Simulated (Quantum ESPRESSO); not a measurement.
## A self-consistent single point of Nb3Sb (Pm-3n, 8 atoms in the cell) with Quantum ESPRESSO

Method of the run: PBEsol, PseudoDojo standard norm-conserving (PBESOL) pseudopotentials (plane waves; Quantum ESPRESSO 7.5).

Input:

```fortran
&CONTROL
 calculation = 'scf',
 prefix = 'scf',
 outdir = './tmp',
 pseudo_dir = './',
 tprnfor = .true.,
 tstress = .true.,
/
&SYSTEM
 ibrav = 1,
 celldm(1) = 10.020216084,
 nat = 8,
 ntyp = 2,
 ecutwfc = 85,
 occupations = 'smearing',
 smearing = 'fermi-dirac',
 degauss = 0.0036749,
/
&ELECTRONS
 conv_thr = 1.0d-9,
 mixing_beta = 0.7,
/
ATOMIC_SPECIES
Nb    92.9064  Nb.upf
Sb   121.7600  Sb.upf
ATOMIC_POSITIONS {crystal}
Nb    0.250000000    0.000000000    0.500000000
Nb    0.750000000    0.000000000    0.500000000
Nb    0.500000000    0.750000000    0.000000000
Nb    0.500000000    0.250000000    0.000000000
Nb    0.000000000    0.500000000    0.750000000
Nb    0.000000000    0.500000000    0.250000000
Sb    0.000000000    0.000000000    0.000000000
Sb    0.500000000    0.500000000    0.500000000
K_POINTS {automatic}
4 4 4  0 0 0
```

Output, abridged:

```
     G-vector sticks info
     --------------------
     sticks:   dense  smooth     PW     G-vecs:    dense   smooth      PW
     Sum        2709    2709    761               106239   106239   15791

     bravais-lattice index     =            1
     lattice parameter (alat)  =      10.0202  a.u.
     unit-cell volume          =    1006.0771 (a.u.)^3
     number of atoms/cell      =            8
     number of atomic types    =            2
     number of electrons       =       108.00
     number of Kohn-Sham states=           65
     kinetic-energy cutoff     =      85.0000  Ry
     charge density cutoff     =     340.0000  Ry
     scf convergence threshold =      1.0E-09
     mixing beta               =       0.7000
     number of iterations used =            8  plain     mixing
     Exchange-correlation= PBESOL
                           (   1   4  10   8   0   0   0)

     crystal axes: (cart. coord. in units of alat)
               a(1) = (   1.000000   0.000000   0.000000 )
               a(2) = (   0.000000   1.000000   0.000000 )
               a(3) = (   0.000000   0.000000   1.000000 )

     reciprocal axes: (cart. coord. in units 2 pi/alat)
               b(1) = (  1.000000  0.000000  0.000000 )
               b(2) = (  0.000000  1.000000  0.000000 )
               b(3) = (  0.000000  0.000000  1.000000 )

     ./Nb.upf
     Pseudo is Norm-conserving + core correction, Zval = 13.0
     Using radial grid of 1660 points,  6 beta functions with:

     ./Sb.upf
     Pseudo is Norm-conserving + core correction, Zval = 15.0
     Using radial grid of 1426 points,  8 beta functions with:

     atomic species   valence    mass     pseudopotential
     Nb               13.00    92.90640     Nb( 1.00)
     Sb               15.00   121.76000     Sb( 1.00)

     48 Sym. Ops., with inversion, found (24 have fractional translation)

   Cartesian axes

     site n.     atom                  positions (alat units)
         1        Nb     tau(   1) = (   0.2500000   0.0000000   0.5000000  )
         2        Nb     tau(   2) = (   0.7500000   0.0000000   0.5000000  )
         3        Nb     tau(   3) = (   0.5000000   0.7500000   0.0000000  )
         4        Nb     tau(   4) = (   0.5000000   0.2500000   0.0000000  )
         5        Nb     tau(   5) = (   0.0000000   0.5000000   0.7500000  )
         6        Nb     tau(   6) = (   0.0000000   0.5000000   0.2500000  )
         7        Sb     tau(   7) = (   0.0000000   0.0000000   0.0000000  )
         8        Sb     tau(   8) = (   0.5000000   0.5000000   0.5000000  )

     number of k points=    10  Fermi-Dirac smearing, width (Ry)=  0.0037
                       cart. coord. in units 2pi/alat
        k(    1) = (   0.0000000   0.0000000   0.0000000), wk =   0.0312500
        k(    2) = (   0.0000000   0.0000000   0.2500000), wk =   0.1875000
        k(    3) = (   0.0000000   0.0000000  -0.5000000), wk =   0.0937500
   [... 7 lines left out ...]

     Dense  grid:   106239 G-vectors     FFT dimensions: (  60,  60,  60)

     Initial potential from superposition of free atoms

     starting charge     107.9863, renormalised to     108.0000

     Self-consistent Calculation

     iteration #  1     ecut=    85.00 Ry     beta= 0.70
     Davidson diagonalization with overlap
     ethr =  1.00E-02,  avg # of iterations =  2.3

     Threshold (ethr) on eigenvalues was too large:
     Diagonalizing with lowered threshold

     Davidson diagonalization with overlap
     ethr =  4.24E-04,  avg # of iterations =  4.8

     total energy              =   -1110.13883021 Ry
     estimated scf accuracy    <       0.55296345 Ry

     iteration #  2     ecut=    85.00 Ry     beta= 0.70
     Davidson diagonalization with overlap
     ethr =  5.12E-04,  avg # of iterations =  2.1

     total energy              =   -1110.25036480 Ry
     estimated scf accuracy    <       0.05558985 Ry

     iteration #  3     ecut=    85.00 Ry     beta= 0.70
     Davidson diagonalization with overlap
     ethr =  5.15E-05,  avg # of iterations =  3.7

     total energy              =   -1110.26457560 Ry
     estimated scf accuracy    <       0.00412693 Ry

   [... 4 blocks of this kind left out ...]

     iteration #  8     ecut=    85.00 Ry     beta= 0.70
     Davidson diagonalization with overlap
     ethr =  5.95E-11,  avg # of iterations =  4.0

     total energy              =   -1110.26569504 Ry
     estimated scf accuracy    <          3.3E-09 Ry

     iteration #  9     ecut=    85.00 Ry     beta= 0.70
     Davidson diagonalization with overlap
     ethr =  3.10E-12,  avg # of iterations =  4.9

     End of self-consistent calculation

          k = 0.0000 0.0000 0.0000 ( 13301 PWs)   bands (ev):

   -36.8712 -36.8006 -36.8006 -36.5846 -36.5846 -36.5846 -13.8189 -13.8189
   -13.6649 -13.1176 -13.1176 -13.1176 -12.7898 -12.7898 -12.7898 -12.7465
   -12.7465 -12.7465 -12.6694 -12.6694 -12.6694 -12.0547 -12.0547 -12.0547
   -11.2684 -11.2684 -11.2491 -11.2491 -11.2316 -11.2316 -11.2316 -11.2220
   -11.2220 -11.2220   6.6282   7.6538  13.3058  13.3058  13.3058  13.5771
    13.5771  13.5771  14.7019  14.7019  15.2070  15.5182  15.5182  15.5182
    16.1574  16.8705  16.8705  16.8705  17.4719  17.4719  18.4923  19.8914
    19.8914  19.8914  20.7504  20.7504  21.0193  21.0193  21.2553  21.2553
    21.2555

          k = 0.0000 0.0000 0.2500 ( 13361 PWs)   bands (ev):

   -36.8553 -36.8083 -36.7753 -36.6196 -36.5846 -36.5846 -13.8066 -13.7584
   -13.5153 -13.1166 -13.1166 -13.0628 -12.8194 -12.8194 -12.8080 -12.7722
   -12.6992 -12.6992 -12.6871 -12.6765 -12.6765 -12.3277 -12.0574 -12.0574
   -11.2648 -11.2594 -11.2478 -11.2467 -11.2390 -11.2390 -11.2303 -11.2266
   -11.2266 -11.2235   6.8762   7.5998  12.8731  13.1588  13.3706  13.3706
    13.7616  13.7616  14.6882  15.3702  15.5433  15.5985  15.5985  15.6705
    16.3063  16.7994  16.7994  16.8296  17.4726  17.4956  18.9284  19.4597
    19.6663  19.6663  20.4264  20.4759  20.6125  20.6133  20.7039  20.7039
    20.8631

   [... 8 blocks of this kind left out ...]

     the Fermi energy is    17.6960 ev

!    total energy              =   -1110.26569504 Ry
     estimated scf accuracy    <          9.1E-11 Ry
     smearing contrib. (-TS)   =      -0.00184770 Ry
     internal energy E=F+TS    =   -1110.26384734 Ry

     The total energy is F=E-TS. E is the sum of the following terms:
     one-electron contribution =    -181.88255302 Ry
     hartree contribution      =     158.10606476 Ry
     xc contribution           =    -246.12468685 Ry
     ewald contribution        =    -840.36267223 Ry

     convergence has been achieved in   9 iterations

     Forces acting on atoms (cartesian axes, Ry/au):

     atom    1 type  1   force =    -0.00000000    0.00000000    0.00000000
   [... zero for the other atoms too ...]

     Total force =     0.000000     Total SCF correction =     0.000000

          total   stress  (Ry/bohr**3)                   (kbar)     P=      -64.87
  -0.00044096   0.00000000   0.00000000          -64.87        0.00        0.00
   0.00000000  -0.00044096   0.00000000            0.00      -64.87        0.00
   0.00000000   0.00000000  -0.00044096            0.00        0.00      -64.87

   JOB DONE.
```

The run converged in 9 iterations.

The starting cell comes from a database of computed structures (which also holds hypothetical and non-ambient phases and stackings), without a prior relaxation at this level. Spin polarisation is off. With a pressure of about -6 GPa the cell is away from its equilibrium volume at this level.

Cost on one core of a shared machine: roughly 3 min.
